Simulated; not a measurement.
Antifluorite Na2S was calculated with Hartree–Fock (PAW).

Run with plane-wave cutoff 460 eV, 8×8×8 k mesh, Fermi–Dirac smearing 0.01 eV, scalar-relativistic PAW data made under PBE.

Cell (relaxed at this level):

Space group Fm-3m (No. 225); a = b = c = 6.6366 Å, α = β = γ = 90.00°

```tsv
atom	site	symmetry	x	y	z
Na	8c	-43m	0.2500	0.2500	0.2500
S	4a	m-3m	0.0000	0.0000	0.0000
```
(The calculation used a cell of 3 atoms; values per cell refer to that cell.)

**Question.** What does this level give for the bulk modulus, band gap and pressure derivative B′ of the bulk modulus?

**Answer.** 
- bulk modulus: 28.2 GPa
- band gap: 9.33 eV (on the SCF k mesh) (direct)
- pressure derivative B′ of the bulk modulus: 4.2

It cost about 25 core-minutes (a rough figure) of CPU time.

The program is an electronic-structure code.
